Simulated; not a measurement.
A computed series for BAs: element substitutions

Base system: BAs in the zinc blende structure (space group F-43m, No. 216; a = 4.8093 Å).

Each row replaces one element on all its sites; cell and atoms are relaxed.

Method: PBE (PAW; 420 eV plane waves; scalar-relativistic without spin-orbit coupling).

```csv
variant,band gap,volume per atom
base,1.21 eV,13.90 Å³
As → P,1.25 eV,11.76 Å³
As → Au,zero,15.46 Å³
As → Ga,zero,15.09 Å³
```

Whether these cells are dynamically stable was not tested. As relaxed here, AuB and GaB are hypothetical phases, not in the database extracts checked. All final runs are without spin polarisation.
